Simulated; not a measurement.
Band offsets of AlP less Ge at a (110) junction, both in the zinc blende type on the lattice of Ge, plain interfaces, from a 7/7 superlattice relaxed at PBE. Every level ran on that geometry; hybrids on coarser meshes.

Values marked by level come from PBE (plane waves to 420 eV, PAW); HSE06 (plane waves to 420 eV, PAW); HSE06 with spin-orbit coupling (plane waves to 420 eV, PAW). Geometries and values that name no level are of the first. Values not marked SOC have no spin–orbit coupling; PBE gaps are too small against experiment. Its k-point mesh 8×6×1, Fermi–Dirac width 0.01 eV. HSE06 ran on meshes of its own (5×4×5, 4×3×1, 4×3×4, 4×3×5); its edges and gaps are taken over the mesh and over extra points off it, mostly where PBE has its edges.

```csv
level,valence offset (eV),conduction offset (eV),alignment
HSE06,-1.35,+0.41,–
HSE06+SOC,-1.43,+0.39,type I
```

Question: Why is there no PBE row?

Answer: PBE closes the gap, or all but closes it, in a layer or in the superlattice, so band counts don't tell its edges and its line-up can't be trusted.
